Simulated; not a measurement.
The parent structure is Mg in the hcp (Mg type) structure (space group P6_3/mmc, No. 194; a = 3.195 Å, c = 5.197 Å; relaxed with 0.1 eV smearing). Axes: x lies along a and z along c of the hexagonal cell.

Calculations: PBE, PAW, 420 eV (no SOC).

Strains are applied to the cell and any free atomic positions relax.

One change was made to it. Results:

The shortest interatomic distance drops by 0.0553 Å (3.187 Å → 3.131 Å); the energy increases by 2.0 meV/atom.

**Question.** Which change produced these results?
(A) uniaxial strain ε_xx = −0.50 %
(B) uniaxial strain ε_xx = −2.50 %
(C) uniaxial strain ε_xx = −2.00 %

**Answer.** C, uniaxial strain ε_xx = −2.00 %. For comparison, the shortest interatomic distance in the other runs: uniaxial strain ε_xx = −2.50 % gives 3.115 Å; uniaxial strain ε_xx = −0.50 % gives 3.179 Å.

Whether these cells are dynamically stable was not tested.
